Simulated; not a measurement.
Cell and atoms of amorphous Zr20O43La2:

```
CELL_PARAMETERS angstrom
      9.48660     0.00000     0.00000
      0.00000     9.48660     0.00000
      0.00000     0.00000     9.48660
ATOMIC_POSITIONS crystal
  Zr 0.87102 0.79183 0.59278
  Zr 0.92078 0.49596 0.12328
  Zr 0.71118 0.08821 0.69919
  Zr 0.00204 0.38582 0.77820
  Zr 0.62842 0.34664 0.90593
  Zr 0.58429 0.48364 0.24679
  Zr 0.22202 0.88985 0.59013
  Zr 0.37401 0.56727 0.78588
  Zr 0.99786 0.17895 0.05345
  Zr 0.29663 0.03640 0.24690
  Zr 0.92184 0.17167 0.42088
  Zr 0.56962 0.83162 0.43671
  Zr 0.39143 0.74281 0.10110
  Zr 0.29692 0.17349 0.79346
  Zr 0.63597 0.07597 0.13007
  Zr 0.72517 0.74469 0.94202
  Zr 0.47887 0.20104 0.48547
  Zr 0.25907 0.36158 0.11690
  Zr 0.72210 0.45679 0.56460
  Zr 0.11575 0.83435 0.91863
  O  0.85878 0.32579 0.97892
  O  0.03798 0.60768 0.25445
  O  0.28509 0.11724 0.58464
  O  0.98517 0.97573 0.00720
  O  0.32629 0.24823 0.30566
  O  0.78581 0.32275 0.73498
  O  0.90949 0.57190 0.63919
  O  0.25402 0.66794 0.93446
  O  0.20521 0.85127 0.13466
  O  0.32341 0.70314 0.62561
  O  0.70283 0.53475 0.04900
  O  0.99128 0.33478 0.53198
  O  0.57822 0.29638 0.12504
  O  0.58113 0.49879 0.74991
  O  0.22752 0.15455 0.05166
  O  0.44914 0.95723 0.10089
  O  0.50645 0.22370 0.71463
  O  0.04616 0.32225 0.21850
  O  0.51221 0.70468 0.92828
  O  0.93374 0.68354 0.99322
  O  0.83456 0.12605 0.21254
  O  0.52292 0.41636 0.44868
  O  0.53135 0.06297 0.32594
  O  0.54968 0.70402 0.25924
  O  0.20830 0.44078 0.70244
  O  0.36551 0.53159 0.18498
  O  0.89708 0.04008 0.59023
  O  0.66771 0.67642 0.54687
  O  0.70793 0.22438 0.50049
  O  0.56131 0.98977 0.58781
  O  0.08725 0.04965 0.32904
  O  0.78014 0.47184 0.33036
  O  0.09565 0.43166 0.98308
  O  0.66515 0.12547 0.91583
  O  0.38634 0.36479 0.92229
  O  0.34236 0.88304 0.40336
  O  0.72604 0.87785 0.09352
  O  0.26865 0.96073 0.81058
  O  0.06083 0.78313 0.47219
  O  0.77891 0.87413 0.40596
  O  0.04843 0.82370 0.72402
  O  0.75869 0.86803 0.76818
  O  0.07677 0.19767 0.81816
  La 0.12844 0.53607 0.46749
  La 0.95856 0.84780 0.23567
```

Methods: PBE, scalar-relativistic without spin-orbit coupling; r2SCAN, scalar-relativistic without spin-orbit coupling; HSE06, scalar-relativistic without spin-orbit coupling. Neutral PBE cell, which sets geometry, pressure and energy: sampling: a 2×2×2 Γ-centred mesh; Fermi-Dirac width 0.02 eV; no spin polarisation. Exact exchange is cut at the faces of this 9 Å cell, which leaves hybrid gaps a finite-size error.

Preparation: random packing, a CHGNet melt and quench, and a DFT relaxation. O atoms were pushed apart during the dynamics, to hinder bonds among them. The hot cell started wider than the set density and was brought back towards it in steps. It is the lowest in DFT energy of 2 quenches. It is a model cell: composition and starting density were chosen by hand, and all elements were melted together. No dispersion term was used. The simulated quench is rapid and tends to freeze in more defects than a deposited or slowly cooled glass has. A cell of this size samples the disorder only roughly. The volume was held where the preparation left it.

### Question
Give the pressure, the energy against reference phases and the spacing of the highest filled and lowest empty levels.

### Answer

```json
{
  "Pressure on a 2×2×2 Γ-centred mesh": "-2.40 GPa",
  "Largest force and stress component on that mesh (the relaxation ran on the zone centre alone)": "0.11 eV/Å and 3.4 GPa",
  "Energy relative to monoclinic ZrO2 + hexagonal La2O3 (lowest mix at this level among the phases computed, not always the ambient ones)": "0.156 eV/atom",
  "Gap on a 2×2×2 Γ-centred mesh (PBE)": "3.51 eV",
  "Gap at the zone centre (PBE)": "3.60 eV",
  "Gap at the zone centre (r2SCAN)": "4.05 eV",
  "Gap at the zone centre (HSE06)": "5.15 eV",
  "Distance between the nearest levels spread over more than a fifth of the atoms or a third of the atoms of their main element (six at least) (PBE, zone centre)": "3.60 eV"
}
```

### Question
At PBE and the zone centre, how localised are the states just below and above the Fermi level (participation number: the atoms over which a state spreads)?

### Answer
The highest filled state is spread over 16.1 atoms' worth, largest on O53, with weights by element (charge in smoothed Voronoi cells) O 0.95, Zr 0.04, La 0.01. The lowest empty state is spread over 17.0 atoms' worth, largest on Zr14, with weights by element (charge in smoothed Voronoi cells) Zr 0.65, O 0.33, La 0.02.

Bonds are counted up to Zr-Zr 3.41 Å, Zr-O 2.88 Å, Zr-La 3.69 Å, O-O 1.58 Å, O-La 3.00 Å, La-La 3.96 Å. Two cations that share two anions don't count as bonded, nor two that share one unless they lie closer than Zr-Zr 3.32 Å, Zr-La 3.58 Å, La-La 3.85 Å.

Added carriers, by PBE, scalar-relativistic without spin-orbit coupling run with an electronic-structure code on the zone centre alone. Charged cells keep the cell fixed and stand in a uniform background, with no image correction, at a width of 0.01 eV; where the count is odd the moment is locked at 1 μB, unless the neutral cell bore moments. Each starts from the undistorted neutral geometry alone. PBE's self-interaction favours spread-out carriers, so it can miss traps that a hybrid finds.

### Question
What happens at PBE when the cell takes an extra electron and the atoms relax?

### Answer
Relaxation lowers the charged cell by 0.20 eV. The largest moves are O54 0.22 Å, Zr14 0.13 Å, Zr5 0.12 Å, O55 0.09 Å. The level that holds the added charge spreads over 8.7 atoms' worth, most on Zr14 (weight 0.25): a partly localised carrier. No bond crosses its cut-off with a change of over 0.15 Å (metal-metal contacts aside). Made neutral again at that geometry, the cell lies +0.38 eV from the neutral start.

### Question
What happens at PBE when the cell takes a hole and the atoms relax?

### Answer
Relaxation lowers the charged cell by 0.25 eV. The largest moves are O21 0.39 Å, O38 0.35 Å, Zr9 0.34 Å, O51 0.33 Å. The level that was emptied spreads over 3.2 atoms' worth, most on O53 (weight 0.52): a localised (trapped) carrier, which neighbours of that atom can share. Bonds broken: Zr9-O53, Zr11-O38, Zr14-O45, Zr19-O32, O30-La64. Bonds formed: Zr9-O51, Zr18-O33, O38-La64. Made neutral again at that geometry, the cell lies +1.08 eV from the neutral start.
